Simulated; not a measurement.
# Relaxation of the atoms of a (101) slab of TiS2 (cut from a parent of space group no. 164; 9 atoms in the cell) at several settings

```
CELL_PARAMETERS angstrom
      3.41000     0.00000     0.00000
      1.70500     6.41958     0.00000
      0.00000     0.00000    17.42930
ATOMIC_POSITIONS crystal
  Ti 0.97110 0.92717 0.35024
  Ti 0.54987 0.72161 0.50203
  Ti 0.18394 0.50488 0.64642
  S  0.77076 0.25916 0.28632
  S  0.12074 0.59122 0.41291
  S  0.39912 0.04616 0.44072
  S  0.73072 0.37212 0.56670
  S  0.99227 0.83946 0.58464
  S  0.31677 0.16762 0.71001
```

Base: the program with revPBE, PAW files made with PBE. Its settings: basis.ecutwfc = 420 eV; kpoints.mp_grid.grid = 10 5 1; hamiltonian.xc = revpbe; hamiltonian.pseudopotentials = {kind: paw} (the program's default PAW files); scf.occupations.method = cold; scf.occupations.width = 0.136 eV.

Each line gives the change from the base single point and the result:

- atoms moved at random; relax: default → atoms; relax.f_tol: default → 0.1 eV/Å; width narrowed by the program to 0.0833 eV: pressure averaged over the cell with its vacuum -0.02 GPa; largest force (vector length) 0.074 eV/Å; relaxation steps 34; free energy against the base single point -563.1 meV/atom.
- atoms moved at random; scf.convergence.dr2_threshold: default (1e-07 eV) → 0.001 eV; relax: default → atoms; relax.f_tol: default → 0.03 eV/Å; width narrowed by the program to 0.0853 eV: pressure averaged over the cell with its vacuum 0.12 GPa; largest force (vector length) 0.014 eV/Å; relaxation steps 36; free energy against the base single point -564.2 meV/atom.
- relax: default → atoms; width narrowed by the program to 0.0853 eV: pressure averaged over the cell with its vacuum 0.11 GPa; largest force (vector length) 0.002 eV/Å; relaxation steps 39; free energy against the base single point -564.2 meV/atom.

The starting cell has typed, rounded lattice constants, without a prior relaxation at this level. The slab is cut from that crystal, and in the base run its faces are unrelaxed and its atoms displaced at random. In the last relaxation some atoms move by several Å: the slab is rebuilt, so the energy gained is not only that of undoing small displacements. Spin polarisation is off, so a magnetic state, if there is one, cannot be reached. In the base run, forces exceed 1 eV/Å.

Keys are those of the program.
